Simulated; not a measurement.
The parent structure is Ag in the fcc (Cu type) structure (space group Fm-3m, No. 225; a = 4.1489 Å; relaxed with 0.1 eV smearing). Axes: x, y, z lie along the cube axes.

The values are results of PBE (PAW, no spin-orbit coupling), earlier PAW set, not measurements.

Before the change:

The shortest interatomic distance comes out as 2.934 Å.

One thing is altered: uniaxial stress, 3 GPa tension along x; all other stress components relax to zero.

**Question.** What does the calculation give for the strain response, energy relative to the base and shortest interatomic distance after the change?

**Answer.** The strain response (xx, yy, zz) comes out as (+6.05, −2.22, −2.22) %; the energy increases by 9.2 meV/atom; the shortest interatomic distance drops by 0.065 Å, from 2.934 Å to 2.869 Å.

Stability under load was not tested beyond the relaxation.
